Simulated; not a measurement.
The slab is C(100) 2x1 dimer surface, 2 rows of 3 dimers, 6 layers, bottom layer H-capped and fixed; cell 10.1 x 7.5 Å; F adsorbed with H on the dimer's other atom; about 4 Å thick over the host's atoms, 24 atoms held. These are PBE-D3(BJ) (plane waves to 420 eV, PAW) values and carry that method's errors. Sampling: 1x2x1 k points. The slab states were run without spin polarisation. Results hold for this slab, coverage and mesh. Electronic energies at 0 K: ends relaxed, saddle points by climbing-image NEB or a search from the band's top, no zero-point energy. The program's default check of the saddle order raised no doubt, which doesn't prove first order. The ends were relaxed from one prepared geometry each.

Step: two adsorbed atoms pair up and leave as HF (intradimer). Bonds to break: C(56)-F(84), C(57)-H(85). Bonds to form or keep: F(84)-H(85).

Relaxed start, atoms near the reaction:

```
atom    x (Å)  y (Å)  z (Å)
-----  ------  -----  -----
C(0)   11.251  0.629  6.275
C(1)    2.579  0.629  6.274
C(2)   10.772  1.886  5.578
C(3)    3.061  1.887  5.580
C(5)    4.400  1.886  4.709
C(7)    4.401  0.629  3.726
C(14)  11.250  3.144  6.276
C(15)   2.578  3.144  6.271
C(16)  10.772  4.401  5.578
C(17)   3.061  4.401  5.580
C(19)   4.400  4.401  4.709
C(21)   4.399  3.144  3.722
C(28)  11.251  5.659  6.275
C(29)   2.579  5.658  6.274
C(35)   4.401  5.659  3.726
C(42)   6.225  0.637  6.267
C(43)   7.614  0.637  6.264
C(44)   5.738  1.899  5.568
C(45)   8.096  1.902  5.573
C(46)   6.919  1.912  4.586
C(47)   9.433  1.886  4.709
C(48)   6.916  0.638  3.774
C(49)   9.432  0.629  3.726
C(56)   6.103  3.144  6.380
C(57)   7.741  3.144  6.397
C(58)   5.738  4.389  5.568
C(59)   8.096  4.386  5.573
C(60)   6.919  4.376  4.586
C(61)   9.433  4.402  4.709
C(62)   6.917  3.144  3.762
C(63)   9.434  3.144  3.723
C(64)   5.734  3.144  2.829
C(65)   8.100  3.144  2.829
C(70)   6.225  5.651  6.267
C(71)   7.614  5.651  6.264
C(72)   5.742  6.917  5.580
C(73)   8.092  6.917  5.577
C(76)   6.916  5.650  3.774
C(77)   9.432  5.659  3.726
F(84)   5.543  3.144  7.643
H(85)   8.133  3.144  7.418
```

### Question
Is there a barrier, and what are it and the reaction energy?

### Answer
Barrier 3.66 eV forward and 0.62 eV back, reaction energy +3.04 eV (the top comes from a saddle search started at the highest image of an unfinished band).

### Question
How long are the bonds that change, at the top of the path?

### Answer
```
pair         start (Å)  top (Å)  end (Å)
-----------  ---------  -------  -------
C(56)-F(84)       1.38     1.97     2.80
C(57)-H(85)       1.09     1.59     2.85
F(84)-H(85)       2.60     1.09     0.95
```
